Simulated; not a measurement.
```yaml
crystal:
  lattice:
    - [4.02460, 0.00000, 0.00000]
    - [0.00000, 4.02460, 0.00000]
    - [0.00000, 0.00000, 32.84511]
  atoms:
    - { symbol: Sr, position: [0.00000, 0.00000, 0.99883] }
    - { symbol: O, position: [0.50000, 0.50000, 0.99940] }
    - { symbol: Hf, position: [0.50000, 0.50000, 0.06379] }
    - { symbol: O, position: [0.50000, 0.00000, 0.06370] }
    - { symbol: O, position: [0.00000, 0.50000, 0.06370] }
    - { symbol: Sr, position: [0.00000, 0.00000, 0.12750] }
    - { symbol: O, position: [0.50000, 0.50000, 0.12767] }
    - { symbol: Hf, position: [0.50000, 0.50000, 0.19179] }
    - { symbol: O, position: [0.50000, 0.00000, 0.19177] }
    - { symbol: O, position: [0.00000, 0.50000, 0.19177] }
    - { symbol: Sr, position: [0.00000, 0.00000, 0.25587] }
    - { symbol: O, position: [0.50000, 0.50000, 0.25587] }
    - { symbol: Hf, position: [0.50000, 0.50000, 0.31994] }
    - { symbol: O, position: [0.50000, 0.00000, 0.31996] }
    - { symbol: O, position: [0.00000, 0.50000, 0.31996] }
    - { symbol: Sr, position: [0.00000, 0.00000, 0.38424] }
    - { symbol: O, position: [0.50000, 0.50000, 0.38406] }
    - { symbol: Hf, position: [0.50000, 0.50000, 0.44794] }
    - { symbol: O, position: [0.50000, 0.00000, 0.44803] }
    - { symbol: O, position: [0.00000, 0.50000, 0.44803] }
    - { symbol: Sr, position: [0.00000, 0.00000, 0.51290] }
    - { symbol: O, position: [0.50000, 0.50000, 0.51233] }
    - { symbol: Nb, position: [0.50000, 0.50000, 0.57497] }
    - { symbol: O, position: [0.50000, 0.00000, 0.57058] }
    - { symbol: O, position: [0.00000, 0.50000, 0.57058] }
    - { symbol: Na, position: [0.00000, 0.00000, 0.64198] }
    - { symbol: O, position: [0.50000, 0.50000, 0.63322] }
    - { symbol: Nb, position: [0.50000, 0.50000, 0.69601] }
    - { symbol: O, position: [0.50000, 0.00000, 0.69463] }
    - { symbol: O, position: [0.00000, 0.50000, 0.69463] }
    - { symbol: Na, position: [0.00000, 0.00000, 0.75587] }
    - { symbol: O, position: [0.50000, 0.50000, 0.75587] }
    - { symbol: Nb, position: [0.50000, 0.50000, 0.81572] }
    - { symbol: O, position: [0.50000, 0.00000, 0.81710] }
    - { symbol: O, position: [0.00000, 0.50000, 0.81710] }
    - { symbol: Na, position: [0.00000, 0.00000, 0.86975] }
    - { symbol: O, position: [0.50000, 0.50000, 0.87851] }
    - { symbol: Nb, position: [0.50000, 0.50000, 0.93676] }
    - { symbol: O, position: [0.50000, 0.00000, 0.94115] }
    - { symbol: O, position: [0.00000, 0.50000, 0.94115] }
```

These are PBE (plane waves to 420 eV, PAW) values and carry that method's errors. Scalar-relativistic, without spin–orbit coupling; the runs are not spin-polarised. Its k-point mesh 9×9×1, Fermi–Dirac width 0.05 eV.

**Question.** This cell holds two materials in layers. Name them, and give its gap.

**Answer.** A (001) superlattice of 4 unit cells of SrHfO3 and 4 of NaNbO3 (both in the cubic perovskite type), in-plane lattice that of KTaO3; the first cation plane of NaNbO3 is replaced by that of SrHfO3, so both interfaces are alike; the cell holds Sr5O24Hf4Nb4Na3 (SrHfO3 and NaNbO3 held in this type, which need not be the stable form; untilted and non-polar, as the cell's symmetry holds it, where a distortion can lie lower).
- strain of bulk SrHfO3 held on this lattice, in plane and along the normal: -3.03 %, then +1.45 %
- strain of bulk NaNbO3 held on this lattice, in plane and along the normal: +1.22 %, then -0.42 %
- PBE gap of the superlattice by band count: none; it is metallic, since the Sr plane in place of a Na plane brings one electron per cell more than the valence bands hold
- band offsets: not given, since the middle of a layer isn't like its bulk (the averaged potential bends, or planes rumple or pair)
